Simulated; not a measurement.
Cost and result by functional for the adsorption energy of OH on the 1x1 (111) surface of fcc Pt, one in a 2x2 cell, started at the site 'hollow Pt-Pt-Pt over Pt at depth 4.6 Å', in the program (plane waves, PAW). Single points on the PBE structure, on one kind of machine; costs are rough ratios of the slab run's core time (references not counted) to the cheapest single point. r2SCAN's cost holds its higher cutoff (500 against 420 eV). Differences are taken against r2SCAN for comparison alone: no measured value is at hand, so the table doesn't rank accuracy.

Model: 18-atom slab, 6.9 Å thick at the start under the adsorbate (thin: gaps and levels are the slab's own), 6x6x1 mesh, Fermi-Dirac 0.1 eV, dipole correction, 8 atoms held, the rest relaxed; no symmetry held; no spin, no spin-orbit, no U, no dispersion correction. At the end it is bonded to 2 Pt. In PBE it is, or lies within 0.03 eV of, the lowest of the starts that converged. These notes are the PBE run's. Adsorption energies are against H2O(g) − ½ H2(g). A negative adsorption energy means that the adsorbate is more stable on the surface than in its reference.

| functional | relative cost | adsorption energy (eV) | less r2SCAN (eV) |
|---|---|---|---|
| RPBE | 1 | 1.15 | 0.40 |
| r2SCAN | 2 | 0.75 | 0.00 |
| PBE (the relaxed run's value) | – | 0.95 | 0.20 |

The values span 0.40 eV, while the single points' costs differ by a factor of roughly 2. Differences are of unrounded values.

The program is a first-principles code.
